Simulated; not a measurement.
The parent structure is PtSe2 in the CdI2 type structure (space group P-3m1, No. 164; a = 3.7348 Å, c = 5.2040 Å; layered, stacked along the Cartesian z axis; relaxed with 0.1 eV smearing). Axes: x lies along a and z along c of the hexagonal cell.

All numbers come from plane-wave PAW DFT at the r2SCAN+rVV10 level (unnamed code 500 eV), scalar-relativistic without spin-orbit coupling, earlier PAW set.

Before the change:

Pressure: 0.0 GPa

Now apply this change: biaxial strain −2.91 %, plane normal [001], relaxed out of plane (Cartesian); in-plane vectors clamped, the third vector and the atoms free.

Q: What does the calculation give for the ratio −ε⊥/ε∥ after the change?

A: The ratio −ε⊥/ε∥ comes out as 2.89.

Q: Predict the new pressure.

A: The pressure (mean of the normal stresses, compression positive) goes from zero to 3.0 GPa.

Q: What does the calculation give for the valence-band top at Γ after the change?

A: The valence-band top at Γ (three highest levels, from the VBM) amounts to 0.00, -0.62, -0.62 eV.

With Pt present, leaving out spin-orbit coupling can change the band edges. The levels and masses belong to the bands next to the band gap. No phonon test of stability was made. The final runs are not spin-polarised.
